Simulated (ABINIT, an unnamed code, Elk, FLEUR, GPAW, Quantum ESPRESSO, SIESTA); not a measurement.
# One structure in several programs: Rb₂Te (Fm-3m, 3 atoms in the cell)

Self-consistent single point, at a second geometry (lattice scaled by 0.98). First geometry:

```
Rb2Te
1.0
    0.00000     4.28111     4.28111
    4.28111     0.00000     4.28111
    4.28111     4.28111     0.00000
Rb Te
2 1
Direct
  0.25000   0.25000   0.25000
  0.75000   0.75000   0.75000
  0.00000   0.00000   0.00000
```

Shared settings, as the unnamed code writes them: kpoints.mp_grid.grid = 6 6 6; scf.occupations.method = fermi_dirac; scf.occupations.width = 0.02 eV. Potentials and cutoffs stand in the table.

```json
[
 {"code": "ABINIT", "model": "LDA (PW92), norm-conserving pseudopotentials (PseudoDojo nc-sr-04 LDA standard)", "ΔF from the first geometry (meV/atom)": "-18.5", "pressure (GPa)": "-0.63", "gap on the mesh (eV)": "1.739", "cutoff": "1116 eV"},
 {"code": "Quantum ESPRESSO", "model": "LDA (PZ), GBRV 1.5 ultrasoft (LDA) pseudopotentials", "ΔF from the first geometry (meV/atom)": "-18.6", "pressure (GPa)": "-0.64", "gap on the mesh (eV)": "1.739", "cutoff": "40 Ry"},
 {"code": "FLEUR", "model": "LDA (Vosko-Wilk-Nusair), all-electron FLAPW (FLEUR), scalar-relativistic valence", "ΔF from the first geometry (meV/atom)": "-18.4", "pressure (GPa)": "–", "gap on the mesh (eV)": "1.746", "cutoff": "Kmax 3.8 1/bohr"},
 {"code": "unnamed code", "model": "LDA (PW92), PAW files made with PBE", "ΔF from the first geometry (meV/atom)": "-18.4", "pressure (GPa)": "-0.63", "gap on the mesh (eV)": "1.739", "cutoff": "420 eV"},
 {"code": "GPAW", "model": "LDA (Perdew-Wang 92), GPAW PAW datasets LDA (gpaw-data 1.0.1)", "ΔF from the first geometry (meV/atom)": "-18.2", "pressure (GPa)": "-0.62", "gap on the mesh (eV)": "1.745", "cutoff": "550 eV"},
 {"code": "SIESTA", "model": "LDA PW92, numerical atomic orbitals DZP, PseudoDojo LDA standard norm-conserving potentials (rewritten from UPF to PSML)", "ΔF from the first geometry (meV/atom)": "-18.7", "pressure (GPa)": "-0.62", "gap on the mesh (eV)": "1.561", "cutoff": "grid 400 Ry"},
 {"code": "Elk", "model": "LDA (PW92), all-electron FP-LAPW, Elk's shipped species files, APW+lo basis with extra local orbitals", "ΔF from the first geometry (meV/atom)": "-17.9", "pressure (GPa)": "–", "gap on the mesh (eV)": "1.744", "cutoff": "rgkmax 7.5"}
]
```

A dash marks a value that a program does not give, or that is left out as unsure.

Gaps are read on the mesh.

On the unnamed code's run: spin-orbit coupling is off.

The spread over the programs that give each value: ΔF from the first geometry within 0.8 meV/atom; pressure within 0.02 GPa; gap on the mesh within 0.185 eV.

SIESTA uses small atom-centred bases, whose incompleteness enters pressures, forces and empty levels differently from a plane-wave cutoff. FLEUR and Elk treat all electrons, but the usual bases taken here (sphere radii, linearisation, local orbitals, empty states) were not tested for convergence, so the values are no reference for the others. The unnamed code's pressure is given at a fixed set of plane waves, as the other plane-wave codes print theirs. The same LDA comes in different parametrisations, which differ slightly. In the gap, SIESTA (by 0.178) lies more than 0.12 eV from the median of the plane-wave programs.

The starting cell comes from a database of computed structures (which also holds hypothetical and non-ambient phases and stackings), without a prior relaxation at this level. For this run, on top of that: lattice scaled by 0.98.

Keys are those of the unnamed code.
